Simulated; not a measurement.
System: Y-vacancy pair (Y on one host Zr site, one O site vacant) in cubic BaZrO3 (charge state +1). The step: a nearby O atom hops onto the vacant site (Y-vacancy distance between ideal sites 2.11 → 4.73 Å); the atom moves 2.08 Å along (0.01, 0.33, 0.36) of the unit cell; the moving atom starts with neighbours Zr at 2.01, Zr at 2.36 Å and ends with Y at 2.25; Zr at 2.05 Å. DFT values are from the program (plane-wave PAW, 420 eV unless said) in a cell of 60 host sites, spin-restricted, static, with no finite-size correction. The charge state is imposed; whether it is stable for some Fermi level was not computed. Forms of the defect that were not tried may lie lower. The start lies 0.14 eV above the lowest site run (PBE). The order of the sites in energy changes with the mesh. The host lattice, relaxed at the Γ point alone, is distorted and rearranges during the hop (Ba atoms shift by about 0.1 Å), so the DFT barriers are not those of a hop in an otherwise ideal cubic lattice. For the PBE band: the check of the saddle point's order was inconclusive.

```
Level                                                              Forward barrier (eV)  Cost of the band or of the saddle's single point
-----------------------------------------------------------------  --------------------  ------------------------------------------------
CHGNet universal potential (has no charge state), its own band                     0.62                                                 -
PBE, the Γ point alone, band relaxed                                               0.29                      very roughly 30 core-minutes
PBE, a 2×2×2 k-point mesh shifted by half a step, same geometries                  0.39                     very roughly 100 core-seconds
r2SCAN at 500 eV, the Γ point alone, same geometries                                  …            about 40 core-seconds (a rough figure)
```

Question: Some entries are withheld; supply them.

Answer: 
- r2SCAN at 500 eV, the Γ point alone, same geometries, Forward barrier (eV): 0.40

The program is a first-principles code.
